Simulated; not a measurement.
The parent structure is Sc2Si2O7 (space group C2/m, No. 12; a = 6.5512 Å, b = 8.5776 Å, c = 4.7330 Å, α = γ = 90.00°, β = 102.92°).

(Cell as relaxed with PBE.)

Levels (PAW): PBE (420 eV, no SOC); PBEsol (420 eV, no spin-orbit coupling).

Each level relaxes its own structure.

```tsv
quantity	PBE	PBEsol
volume per atom	11.78 Å³	[?]
space group	C2/m (No. 12)	[?]
```

**Question.** Given the PBE results, estimate those of PBEsol.

**Answer.** 
- volume per atom, PBEsol: 11.45 Å³
- space group, PBEsol: C2/m (No. 12)

PBE's volume per atom lies 0.33 Å³ above PBEsol's (2.9 %); the two agree on the space group. Neither level is exact; PBEsol is the comparison here, not a measurement.

Whether these cells are dynamically stable was not tested. All final runs are without spin polarisation.
